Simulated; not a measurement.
Given:

End structure of a O vacancy (middle of the slab) in a 2x1 cell of the 1x1 (101) surface of anatase TiO2 (cut with top plane O):

```
CELL_PARAMETERS angstrom
      7.59752     0.00000     0.00000
      1.89938     5.20899     0.00000
      0.00000     0.00000    28.50000
ATOMIC_POSITIONS crystal
  O  0.14089 0.43645 0.33526
  O  0.64089 0.43645 0.33526
  Ti 0.06606 0.74446 0.36639
  Ti 0.56225 0.74048 0.36712
  O  0.28898 0.84409 0.35911
  O  0.78898 0.84409 0.35911
  O  0.46791 0.12573 0.38219
  O  0.96810 0.13010 0.38404
  Ti 0.20035 0.20427 0.38432
  Ti 0.69895 0.19935 0.38363
  O  0.12351 0.56353 0.41980
  O  0.59657 0.55333 0.42010
  O  0.22527 0.13089 0.45682
  O  0.71484 0.11063 0.45614
  Ti 0.12554 0.46831 0.48747
  Ti 0.64326 0.45200 0.48814
  O  0.86529 0.53477 0.48964
  O  0.05116 0.83296 0.50779
  O  0.53277 0.81238 0.50888
  Ti 0.26685 0.93463 0.51248
  Ti 0.77109 0.89768 0.50864
  O  0.19614 0.26789 0.54219
  O  0.67083 0.24901 0.54090
  O  0.29047 0.82153 0.58073
  O  0.79674 0.81499 0.57843
  Ti 0.20557 0.17182 0.61659
  Ti 0.70449 0.17187 0.61377
  O  0.43591 0.24710 0.61706
  O  0.93642 0.24794 0.61359
  O  0.11469 0.53039 0.64106
  O  0.61569 0.53183 0.63904
  Ti 0.33961 0.63259 0.63306
  Ti 0.84025 0.63248 0.63145
  O  0.26253 0.93832 0.66517
  O  0.76391 0.93997 0.66272
```

Slab: 35 atoms, 9.4 Å thick at the start (thin: gaps and levels are the slab's own); k 3x4x1, smearing 0.01 eV, dipole-corrected; single point; no symmetry held, on the structure that PBE left; spin-polarised from one start with parallel moments (other orders not tried), which were not kept: the run ended with partly opposed spins, about 0.1 μB a cell net and 0.9 μB absolute, values that depend on the mesh; orders that need a larger cell were not tried, no spin-orbit, no U. The slab shows no gap on its mesh. The program's check for a lower electronic state was not made.

What is the computed formation energy against ½ O2(g) at the same level (r2SCAN, at the PBE geometry)?

5.52 eV
